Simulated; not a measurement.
A 216-atom cell of N on the C site in diamond, charge −1, off equilibrium (a step of a relaxation). The numbers are results of PBE, PAW (plane waves to 420 eV), not measurements. Γ-point k-points, no spin polarisation. The relaxation began from the geometry relaxed at the charge before, with small random moves.

```
216
Lattice="10.715 0.000 0.000 0.000 10.715 0.000 0.000 0.000 10.715" Properties=species:S:1:pos:R:3 pbc="T T T"
N      0.113     0.157    -0.148
C     -0.036     1.756     1.761
C      0.940     0.918     0.822
C      0.879     2.693     2.643
C      1.806    -0.016     1.753
C      1.788     1.813     0.016
C      2.643     0.914     2.661
C      2.689     2.692     0.851
C      0.024     0.018     3.558
C      0.004     1.788     5.349
C      0.892     0.892     4.454
C      0.898     2.680     6.247
C      1.785     0.000     5.347
C      1.784     1.778     3.563
C      2.681     0.895     6.237
C      2.683     2.675     4.460
C     -0.003    -0.029     7.122
C      0.010     1.779     8.922
C      0.910     0.905     8.055
C      0.906     2.709     9.843
C      1.844     0.015     8.893
C      1.795     1.788     7.129
C      2.678     0.874     9.828
C      2.679     2.681     8.030
C      0.011     3.564    -0.038
C      0.000     5.352     1.789
C      0.894     4.464     0.885
C      0.890     6.244     2.677
C      1.786     3.568     1.783
C      1.789     5.360    -0.006
C      2.680     4.468     2.675
C      2.679     6.257     0.892
C     -0.004     3.566     3.569
C     -0.002     5.352     5.363
C      0.894     4.459     4.465
C      0.897     6.256     6.251
C      1.784     3.570     5.347
C      1.789     5.353     3.567
C      2.684     4.465     6.246
C      2.675     6.245     4.465
C      0.004     3.579     7.140
C     -0.003     5.363     8.925
C      0.895     4.471     8.037
C      0.887     6.256     9.825
C      1.794     3.579     8.917
C      1.785     5.366     7.138
C      2.683     4.466     9.821
C      2.676     6.258     8.032
C      0.031     7.155    -0.002
C     -0.011     8.938     1.814
C      0.878     8.075     0.910
C      0.865     9.852     2.671
C      1.776     7.149     1.787
C      1.770     8.912    -0.005
C      2.669     8.039     2.677
C      2.685     9.807     0.919
C     -0.009     7.126     3.588
C     -0.004     8.929     5.353
C      0.890     8.028     4.463
C      0.892     9.818     6.244
C      1.788     7.141     5.354
C      1.777     8.930     3.571
C      2.677     8.032     6.247
C      2.677     9.816     4.459
C     -0.001     7.152     7.152
C     -0.030     8.927     8.925
C      0.918     8.063     8.063
C      0.880     9.870     9.808
C      1.780     7.152     8.929
C      1.789     8.936     7.145
C      2.648     8.072     9.809
C      2.720     9.828     8.044
C      3.541    -0.005    -0.006
C      3.571     1.792     1.782
C      4.462     0.892     0.894
C      4.468     2.677     2.680
C      5.361    -0.005     1.786
C      5.364     1.783    -0.006
C      6.250     0.892     2.676
C      6.257     2.678     0.894
C      3.571    -0.004     3.564
C      3.573     1.791     5.355
C      4.462     0.890     4.455
C      4.469     2.678     6.252
C      5.356     0.003     5.361
C      5.358     1.788     3.573
C      6.251     0.897     6.251
C      6.253     2.677     4.468
C      3.574     0.000     7.134
C      3.582     1.792     8.916
C      4.467     0.895     8.036
C      4.475     2.678     9.820
C      5.366     0.001     8.930
C      5.364     1.787     7.136
C      6.252     0.886     9.821
C      6.254     2.681     8.031
C      3.578     3.572    -0.005
C      3.567     5.362     1.782
C      4.463     4.470     0.891
C      4.455     6.247     2.678
C      5.355     3.572     1.787
C      5.359     5.357     0.000
C      6.248     4.465     2.680
C      6.245     6.239     0.889
C      3.576     3.571     3.570
C      3.576     5.359     5.353
C      4.460     4.460     4.461
C      4.461     6.255     6.250
C      5.354     3.570     5.352
C      5.352     5.354     3.567
C      6.252     4.464     6.255
C      6.245     6.247     4.471
C      3.573     3.570     7.136
C      3.576     5.357     8.927
C      4.464     4.461     8.034
C      4.463     6.255     9.826
C      5.364     3.572     8.932
C      5.358     5.356     7.137
C      6.252     4.457     9.821
C      6.251     6.254     8.041
C      3.566     7.151     0.004
C      3.563     8.928     1.781
C      4.457     8.033     0.895
C      4.460     9.816     2.680
C      5.356     7.139     1.789
C      5.356     8.931     0.004
C      6.242     8.035     2.680
C      6.244     9.815     0.893
C      3.571     7.138     3.570
C      3.567     8.924     5.356
C      4.458     8.030     4.465
C      4.462     9.822     6.252
C      5.354     7.145     5.354
C      5.347     8.922     3.574
C      6.253     8.037     6.251
C      6.246     9.816     4.472
C      3.569     7.148     7.146
C      3.574     8.935     8.930
C      4.468     8.035     8.039
C      4.462     9.819     9.819
C      5.352     7.141     8.927
C      5.363     8.930     7.143
C      6.253     8.036     9.825
C      6.254     9.819     8.044
C      7.168    -0.012     0.030
C      7.143     1.775     1.784
C      8.040     0.893     0.862
C      8.036     2.671     2.682
C      8.922    -0.053     1.783
C      8.973     1.753     0.020
C      9.815     0.912     2.659
C      9.804     2.670     0.917
C      7.124    -0.004     3.583
C      7.140     1.781     5.355
C      8.029     0.889     4.463
C      8.033     2.678     6.253
C      8.933    -0.004     5.356
C      8.931     1.784     3.567
C      9.819     0.895     6.250
C      9.822     2.678     4.456
C      7.145     0.003     7.147
C      7.150     1.783     8.925
C      8.041     0.923     8.062
C      8.080     2.664     9.810
C      8.946     0.011     8.973
C      8.932     1.789     7.136
C      9.890     0.905     9.772
C      9.840     2.723     8.028
C      7.153     3.562     0.001
C      7.137     5.346     1.789
C      8.039     4.455     0.893
C      8.034     6.237     2.684
C      8.927     3.562     1.785
C      8.930     5.360    -0.001
C      9.822     4.461     2.672
C      9.823     6.245     0.896
C      7.147     3.570     3.573
C      7.138     5.352     5.358
C      8.038     4.458     4.469
C      8.036     6.243     6.255
C      8.934     3.571     5.358
C      8.928     5.345     3.574
C      9.822     4.460     6.246
C      9.815     6.240     4.471
C      7.148     3.575     7.141
C      7.144     5.353     8.924
C      8.041     4.466     8.039
C      8.037     6.248     9.820
C      8.938     3.575     8.927
C      8.927     5.353     7.145
C      9.819     4.465     9.823
C      9.816     6.253     8.037
C      7.133     7.126     0.002
C      7.130     8.925     1.794
C      8.009     8.034     0.871
C      8.037     9.835     2.690
C      8.919     7.129     1.788
C      8.931     8.935     0.024
C      9.844     8.017     2.683
C      9.649     9.700     1.039
C      7.138     7.135     3.571
C      7.136     8.926     5.366
C      8.031     8.026     4.470
C      8.034     9.820     6.248
C      8.923     7.138     5.358
C      8.924     8.919     3.587
C      9.816     8.038     6.255
C      9.823     9.817     4.468
C      7.145     7.140     7.142
C      7.151     8.932     8.934
C      8.035     8.033     8.036
C      8.036     9.787     9.818
C      8.927     7.150     8.937
C      8.930     8.933     7.150
C      9.803     8.022     9.810
C      9.808     9.795     8.048
```

Q: Which atoms (counted from 1) feel the largest forces, and how much energy is released by the end of this relaxation?

A: 
```tsv
atom	Fx	Fy	Fz	size (eV/Å)
N1	2.48	-0.28	-0.67	2.58
C200	1.16	-2.07	0.40	2.41
C25	-0.72	0.86	1.95	2.25
C21	-1.82	-0.67	1.13	2.25
C54	-0.43	1.95	0.86	2.18
```
Relaxation lowers the energy by 1.50 eV.
